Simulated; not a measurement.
Reference: ZnSe (P4/nmm), PBEsol+D3BJ, rigid bands (plane waves, PAW, scalar-relativistic); axes and stresses refer to this cell.

```xyz
4
Lattice="4.0084 0.0000 0.0000 0.0000 4.0084 0.0000 0.0000 0.0000 4.9724" Properties=species:S:1:pos:R:3 pbc="T T T"
Zn     0.0000     0.0000     0.0000
Zn     2.0042     2.0042     0.0000
Se     0.0000     2.0042     1.4681
Se     2.0042     0.0000     3.5043
```

* **hole mass along x**: 0.55 mₑ
* **band gap**: 1.35 eV
* **hole conductivity mass**: 0.57 mₑ

Question: Change: spin-orbit coupling switched on. What happens to hole mass along x, band gap, hole conductivity mass?

Answer: hole mass along x falls to 0.33 mₑ; band gap drops to 1.21 eV; hole conductivity mass shrinks to 0.40 mₑ.

Masses are for dilute carriers at 300 K, harmonic means over directions unless an axis is named. Spin-orbit coupling is left out unless a row names it; without it hole values are far off for these elements. 

ZnSe (P4/nmm) is not the form stable at room temperature and pressure; it is a metastable, high-pressure, high- or low-temperature or hypothetical form. PBEsol with a dispersion correction tends to overbind, so the cell can be several per cent short, in bad cases over ten, which shifts the gap too.
